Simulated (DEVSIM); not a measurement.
Structure: Ru/Ta2O5/p-Ge capacitor, at 300 K.

Layer 1 from the left is Ta2O5, thickness (nm) 0.840. Layer 2 from the left is Ge, thickness (nm) 370, Na (cm⁻³) 2.6e18.

Metal gate on the left, work function 4.7 eV. Fixed charge at the semiconductor interface 2.8e10 cm⁻² (in units of +e); no interface traps.

Constants are typed, rounded textbook-type inputs, not results; the design itself was drawn at random and stands for no fabricated device. Values at 300 K.

Ta2O5: gap (eV) 4.4, affinity (eV) 3.3, permittivity 24. Ge: gap (eV) 0.664, affinity (eV) 4, permittivity 16, Nc (cm⁻³) 1.04e19, Nv (cm⁻³) 6e18.

Simulated with DEVSIM: 1D Poisson equation in equilibrium, Boltzmann statistics, complete ionisation; no quantum confinement or tunnelling. Metal contacts follow the ideal Schottky-Mott rule: no Fermi-level pinning, no interface dipoles.

**Question.** What does the simulation give for the threshold voltage (band bending 2φF), the flat-band voltage?

**Answer.** threshold voltage (band bending 2φF) 0.70 V; flat-band voltage 0.06 V.
